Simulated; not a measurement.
Base system: InSb in the zinc blende structure (space group F-43m, No. 216; a = 6.519 Å). Axes: x, y, z lie along the cube axes.

Method: PBEsol/PAW, no spin-orbit coupling. At this level the unstrained crystal wrongly has no gap: at Γ the s-like level, normally the conduction-band minimum, lies below the p-like levels. The Γ entries below are therefore a p-like level, not the usual s-like valley, and their 0.01 eV reflects the spacing of k-points on the path, not a gap opened by the strain.

Strains are applied to the cell and any free atomic positions relax.

One change was made to it. Results:

The valley order (the lowest conduction-band minima on the path, energy above the VBM, named in the base's zone) comes out as Γ 0.01 eV; L along [1-11] 0.41 eV; L along [11-1] 0.46 eV; a point along [001], about 0.8 Å⁻¹ from Γ 1.16 eV; the shortest interatomic distance hardly moves (from 2.823 Å to 2.821 Å); the energy stays essentially unchanged; the pressure (mean of the normal stresses, compression positive) remains 0.0 GPa.

Question: Which of these changes matches the shifts?
A) tensor shear ε_xy = +1.14 %
B) tensor shear ε_xy = +1.43 %
C) tensor shear ε_xy = +1.71 %
D) tensor shear ε_xy = +0.29 %
E) tensor shear ε_xy = +2.00 %

Answer: D, tensor shear ε_xy = +0.29 %. For comparison, the valley order in the other runs: tensor shear ε_xy = +2.00 % gives Γ 0.01 eV; L along [1-1-1] 0.15 eV; L along [111] 0.47 eV; X along [001] 0.90 eV; tensor shear ε_xy = +1.71 % gives Γ 0.01 eV; L along [1-1-1] 0.20 eV; L along [111] 0.47 eV; X along [001] 0.96 eV; tensor shear ε_xy = +1.14 % gives Γ 0.01 eV; L along [1-1-1] 0.28 eV; L along [111] 0.47 eV; a point along [001], about 0.8 Å⁻¹ from Γ 1.06 eV; tensor shear ε_xy = +1.43 % gives Γ 0.01 eV; L along [1-1-1] 0.24 eV; L along [111] 0.47 eV; a point along [001], about 0.9 Å⁻¹ from Γ 1.01 eV.

Spin-orbit coupling, missing from the scalar runs, can matter with Sb. Stability against distortions was not tested. The final runs are not spin-polarised.
